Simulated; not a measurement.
The parent structure is BeS in the zinc blende structure (space group F-43m, No. 216; a = 4.838 Å). Axes: x, y, z lie along the cube axes.

Computed with an electronic-structure code, PBEsol, PAW, cutoff 420 eV, spin-orbit coupling left out.

For the base:

Band gap: 2.91 eV
Electron mass: 0.80 mₑ along k, 0.28 mₑ across (at X)

Modification: uniaxial strain ε_zz = −1.50 %, all other strain components held at zero; the atoms relax in the strained cell.

Problem. Estimate the effect on the band gap.

Solution. The band gap falls by 0.17 eV to 2.74 eV.

Problem. Predict the new electron mass.

Solution. The electron mass goes from 0.80 mₑ along k, 0.28 mₑ across (at X) to 0.77 mₑ along k, 0.28 mₑ across (at X).

Problem. How does this affect the stress?

Solution. The stress (xx, yy, zz, yz, xz, xy; compression positive) comes out as (1.03, 1.03, 2.44, 0.00, 0.00, 0.00) GPa.

Effective masses come from finite differences of ±0.01 Å⁻¹. Along k means along the line from Γ to the band edge. No phonon test of stability was made.
